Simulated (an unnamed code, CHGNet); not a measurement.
Enthalpy of formation of CsCl-type CsCl: levels of theory against measurement

Reference value: -2.295 eV/atom (measured, 298 K, copied from a table, unchecked, no zero-point or thermal correction; as tabulated in NASA TM-4513).

```csv
level (code),value (eV/atom)
CHGNet 0.3.0 (CHGNet),-2.198
LDA (unnamed code),…
PBE (unnamed code),-1.963
PBEsol (unnamed code),…
PBE-D3(BJ) (unnamed code),-2.112
PBE-D4 (unnamed code),-2.067
r²SCAN (unnamed code),…
HSE06 (unnamed code),-2.059
PBE0 (unnamed code),-2.078
```

Q: Fill in the missing entries.

A: 
- LDA (unnamed code), value (eV/atom): -2.174
- PBEsol (unnamed code), value (eV/atom): -2.008
- r²SCAN (unnamed code), value (eV/atom): -2.248

Differences against the reference: CHGNet 0.3.0 +0.097 eV/atom, LDA +0.121 eV/atom, PBE +0.332 eV/atom, PBEsol +0.287 eV/atom, PBE-D3(BJ) +0.183 eV/atom, PBE-D4 +0.228 eV/atom, r²SCAN +0.047 eV/atom, HSE06 +0.236 eV/atom, PBE0 +0.217 eV/atom.

Leaving aside CHGNet 0.3.0, which can be fitted to such values or carry a doubt: Of these levels r²SCAN (+0.047 eV/atom) comes nearest. PBE (+0.332 eV/atom) misses by most. Within 0.2 eV/atom: LDA, PBE-D3(BJ), r²SCAN. All 8 levels lie above the reference.

The reference has no zero-point or thermal correction, while the calculations are for a static lattice, so the differences are not the levels' errors alone.  Density-functional levels without +SOC have no spin–orbit coupling, which shifts binding energies of heavy elements. CHGNet 0.3.0: a reference is a gas molecule, outside the model's training data. CHGNet 0.3.0: the energies of CHGNet 0.3.0 hold corrections fitted to measured formation enthalpies. HSE06, PBE0: hybrids on metals are sensitive to the k mesh and can open a false gap. Values are at the level's own equilibrium cell; PBE0 at the r²SCAN cell. The unnamed code's density-functional and Hartree–Fock values are scalar-relativistic unless marked +SOC, with PAW data made under PBE.

Machine-learned potentials (CHGNet 0.3.0) are trained on DFT data, which may include these solids.

Differences are worked out from the printed values.
